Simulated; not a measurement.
A structure of PtTe2 on PtTe2 (PtTe2 octahedral (1T); facing atoms over hollows or bridges) off equilibrium:

```xyz
6
Lattice="3.9735 0.0000 0.0000 -1.9867 3.4411 0.0000 0.0000 0.0000 26.8600" Properties=species:S:1:pos:R:3 pbc="T T T"
Te     1.9867     1.1470     9.0000
Pt     0.0000     0.0000    10.3900
Te     0.0000     2.2941    11.7800
Te    -0.6623     1.1470    15.0800
Pt     1.3245     0.0000    16.4700
Te     1.3245     2.2941    17.8600
```

These are PBE+D3(BJ) (plane waves to 420 eV, PAW) values and carry that method's errors. No spin–orbit coupling. Its k-point mesh 12×12×1, Fermi–Dirac width 0.05 eV. A dipole correction is on.

Question: What forces act on the atoms (eV/Å, in the order given)?

Answer: 
```csv
atom,Fx,Fy,Fz
Te1,0.035,0.063,-0.243
Pt2,-0.039,-0.040,0.141
Te3,0.068,0.080,0.169
Te4,-0.068,-0.080,-0.169
Pt5,0.039,0.040,-0.141
Te6,-0.035,-0.063,0.243
```
